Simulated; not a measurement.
An input for GaN 2H with hex-perfect stacking, 10 layers:

Input:
```yaml
crystal:
  lattice:
    - [3.218395935, -0.000000029, 0.0]
    - [-1.609197943, 2.787212654, 0.0]
    - [0.0, 0.0, 26.216247527]
  atoms:
    - { symbol: Ga, position: [0.0, 0.0, 0.0] }
    - { symbol: N, position: [0.0, 0.0, 0.075] }
    - { symbol: Ga, position: [0.3333333, 0.6666667, 0.1] }
    - { symbol: N, position: [0.3333333, 0.6666667, 0.175] }
    - { symbol: Ga, position: [0.0, 0.0, 0.2] }
    - { symbol: N, position: [0.0, 0.0, 0.275] }
    - { symbol: Ga, position: [0.3333333, 0.6666667, 0.3] }
    - { symbol: N, position: [0.3333333, 0.6666667, 0.375] }
    - { symbol: Ga, position: [0.0, 0.0, 0.4] }
    - { symbol: N, position: [0.0, 0.0, 0.475] }
    - { symbol: Ga, position: [0.3333333, 0.6666667, 0.5] }
    - { symbol: N, position: [0.3333333, 0.6666667, 0.575] }
    - { symbol: Ga, position: [0.0, 0.0, 0.6] }
    - { symbol: N, position: [0.0, 0.0, 0.675] }
    - { symbol: Ga, position: [0.3333333, 0.6666667, 0.7] }
    - { symbol: N, position: [0.3333333, 0.6666667, 0.775] }
    - { symbol: Ga, position: [0.0, 0.0, 0.8] }
    - { symbol: N, position: [0.0, 0.0, 0.875] }
    - { symbol: Ga, position: [0.3333333, 0.6666667, 0.9] }
    - { symbol: N, position: [0.3333333, 0.6666667, 0.975] }
basis:
  ecutwfc: 420
  ecutrho_ratio: 4
  xc_grid: 2
kpoints:
  mp_grid: { grid: [9, 9, 2] }
hamiltonian:
  xc: pbe
  dispersion: none
  pseudopotentials: { kind: paw }
scf:
  n_extra_bands: 15
  occupations: { method: fermi_dirac, width: 0.01 }
output:
  forces: true
  stress: true
  eigenstates:
    kpoints:
      - [0, 0, 0]
      - [0.5, 0, 0]
      - [0.5, 0, 0.5]
    e_range: [-4.0, 6.0]
    localisation: true
relax:
  f_tol: 0.01
  max_steps: 60
  cell: { fix: [a, b, gamma], stress_tol: 0.03 }
```

Method: PBE (plane waves to 420 eV, PAW). No spin–orbit coupling. Its k-point mesh 9×9×2, Fermi–Dirac width 0.01 eV.

### Question
Write the closing report of this run, without the band table and long remarks, to eight decimals at most.

### Answer
```
SCF converged after 4 iterations
Free energy (F): -41679.186816 eV
Harris-Foulkes:  -41679.186816 eV  (|F-HF|=2.91e-11)
Internal energy: -41679.186816 eV  (E = F + TS)
E sigma→0 (E₀):  -41679.186816 eV
Fermi energy:    10.120266 eV
--- Per-component energies (eV) ---
  E_band       = -120.509140
  E_kinetic    = 2460.916248
  E_local      = -19748.450213  (includes V_loc(G=0)·N_el)
  E_nonlocal   = 4743.365572
  E_hartree    = 9068.324982
  E_xc         = -1284.015490
  E_vxc        = -1336.127547  (∫ρ·V_xc dr)
  E_paw        = -21204.780244  (= ΣΔE_a)
  E_vpaw       = -4376.864295  (= ΣTr[D̂ρ^β])
  E_aug_tail   = 0.000786  (compensation charges beyond the density's cutoff)
  E_ewald      = -15714.548457
  E_smearing   = 0.000000  (= −TS)
  E_closure    = 0.000000  (closes the sum)
  Σ components = -41679.186816   (vs F -41679.186816, Δ=0.00e0)
--- Forces (eV/Å), atoms counted from 1 ---
  atom   1  Ga     0.00000000     0.00000000    -0.00011466
  atom   2  N      0.00000000     0.00000000     0.00011479
  atom   3  Ga    0.00000000    0.00000000    -0.00011466
  atom   4  N     0.00000000    0.00000000     0.00011479
  atom   5  Ga     0.00000000     0.00000000    -0.00011466
  atom   6  N      0.00000000     0.00000000     0.00011479
  atom   7  Ga    0.00000000     0.00000000    -0.00011466
  atom   8  N     0.00000000    0.00000000     0.00011479
  atom   9  Ga     0.00000000     0.00000000    -0.00011466
  atom  10  N      0.00000000     0.00000000     0.00011479
  atom  11  Ga    0.00000000    0.00000000    -0.00011466
  atom  12  N     0.00000000    0.00000000     0.00011479
  atom  13  Ga     0.00000000     0.00000000    -0.00011466
  atom  14  N      0.00000000     0.00000000     0.00011479
  atom  15  Ga    0.00000000    0.00000000    -0.00011466
  atom  16  N     0.00000000    0.00000000     0.00011479
  atom  17  Ga     0.00000000     0.00000000    -0.00011466
  atom  18  N      0.00000000     0.00000000     0.00011479
  atom  19  Ga    0.00000000     0.00000000    -0.00011466
  atom  20  N     0.00000000    0.00000000     0.00011479
  max |Σ_I F_I| component: 1.35e-6 eV/Å
--- Stress (GPa, compression-positive) ---
       -0.000955      0.000000      0.000000
        0.000000      -0.000955      0.000000
       0.000000      0.000000       0.001197
  P = ⅓ Tr σ = -0.0002 GPa (-0.002 kbar)
--- Relaxed structure (5 steps of the walk, 5 accepted, 2 SCFs on fresh bases) ---
  F+E_penalty+E_count = -41679.18681604 eV   max|allowed force component| = 1.147e-4 eV/Å   (the final SCF, on the basis selected at the relaxed cell)
  cell:  # Å, volume = 235.1648 Å³
    - [3.21839594, -2.86450814e-8, 0.0]
    - [-1.60919794, 2.78721265, 0.0]
    - [0.0, 0.0, 26.21577955]
  atoms:
    - { symbol: Ga, position: [0.0, 0.0, -0.00017303] }
    - { symbol: N, position: [0.0, 0.0, 0.07517303] }
    - { symbol: Ga, position: [0.33333333, 0.66666667, 0.09982697] }
    - { symbol: N, position: [0.33333333, 0.66666667, 0.17517303] }
    - { symbol: Ga, position: [0.0, 0.0, 0.19982697] }
    - { symbol: N, position: [0.0, 0.0, 0.27517303] }
    - { symbol: Ga, position: [0.33333333, 0.66666667, 0.29982697] }
    - { symbol: N, position: [0.33333333, 0.66666667, 0.37517303] }
    - { symbol: Ga, position: [0.0, 0.0, 0.39982697] }
    - { symbol: N, position: [0.0, 0.0, 0.47517303] }
    - { symbol: Ga, position: [0.33333333, 0.66666667, 0.49982697] }
    - { symbol: N, position: [0.33333333, 0.66666667, 0.57517303] }
    - { symbol: Ga, position: [0.0, 0.0, 0.59982697] }
    - { symbol: N, position: [0.0, 0.0, 0.67517303] }
    - { symbol: Ga, position: [0.33333333, 0.66666667, 0.69982697] }
    - { symbol: N, position: [0.33333333, 0.66666667, 0.77517303] }
    - { symbol: Ga, position: [0.0, 0.0, 0.79982697] }
    - { symbol: N, position: [0.0, 0.0, 0.87517303] }
    - { symbol: Ga, position: [0.33333333, 0.66666667, 0.89982697] }
    - { symbol: N, position: [0.33333333, 0.66666667, 0.97517303] }
```

Cost: roughly 5 core-minutes.
